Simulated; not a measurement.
The reference is Sr in the fcc (Cu type) structure (space group Fm-3m, No. 225).

Space group Fm-3m (No. 225); a = b = c = 5.9225 Å, α = β = γ = 90.00°

```tsv
atom	site	symmetry	x	y	z
Sr	4a	m-3m	0.0000	0.0000	0.0000
```
(The calculation used a cell of 1 atom; values per cell refer to that cell.)

The other end (x = 1) is Ca in the fcc (Cu type) structure (space group Fm-3m, No. 225): 40.58 Å³/atom, gap zero.

Computed with PBEsol (PAW, no spin-orbit coupling), earlier PAW set.

Base values:

| Item | Result |
|---|---|
| Shortest interatomic distance | 418.8 pm |

It is then changed as follows: Ca replaces 25.0 % of the Sr, ordered in a cell of 4 atoms (starting symmetry R-3m) and fully relaxed.

Tabulated Pauling electronegativity and covalent radius: Sr 0.95, 1.95 Å; Ca 1.00, 1.76 Å.

Starting cell:

```yaml
crystal:
  lattice:
    - [-2.90629, 0.00000, -2.90629]
    - [-2.90629, 2.90629, 0.00000]
    - [5.81257, 8.71886, -8.71886]
  atoms:
    - { symbol: Ca, position: [0.00000, 0.00000, 0.00000] }
    - { symbol: Sr, position: [0.25000, 0.25000, 0.25000] }
    - { symbol: Sr, position: [0.50000, 0.50000, 0.50000] }
    - { symbol: Sr, position: [0.75000, 0.75000, 0.75000] }
```

Task: What happens to the mixing energy and shortest interatomic distance?

Result: The mixing energy comes out as +0.02 eV/atom (to 0.01 eV only: unlike meshes or grids); the shortest interatomic distance drops by 17.2 pm, from 418.8 pm to 401.6 pm.

Each cell is one ordered arrangement of few atoms, which overstates ordering effects compared with a random alloy. No phonon test of stability was made.
